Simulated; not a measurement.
Model: C(100) 2x1 dimer surface, 2 rows of 3 dimers, 6 layers, bottom layer H-capped and fixed; cell 10.1 x 7.5 Å; about 4 Å thick over the host's atoms, 24 atoms held. All values below come from PBE-D3(BJ) (plane waves to 420 eV, PAW). k mesh 1 x 2 x 1. The slab states were run without spin polarisation. No Hubbard U. A thicker slab, a larger cell or a denser mesh can move such energies by a tenth of an eV or more. Energies are static: no zero-point or thermal part. Each state was relaxed from one prepared geometry.

One TiF4 a cell is brought to C(100)-2x1. Relaxed result near the molecule:

```
atom    x (Å)  y (Å)   z (Å)
------  -----  -----  ------
C(42)   6.226  0.629   6.270
C(56)   6.211  3.144   6.293
C(70)   6.226  5.659   6.271
Ti(a0)  5.137  3.140   9.382
F(a1)   4.581  1.663   8.583
F(a2)   4.405  3.144  10.980
F(a3)   4.553  4.593   8.559
F(a4)   6.882  3.157   9.629
```

Problem. What is the adsorption energy against the free TiF4 and the slab before, and how much of it is dispersion?

Solution. -0.34 eV (negative: bound); the D3 term gives -0.33 eV of it. Its closest contacts to the rest of the cell: F(a1)...C(42) 3.02 Å, F(a3)...C(70) 3.03 Å, F(a3)...C(56) 3.16 Å.

Here TiF4 is the monomer.
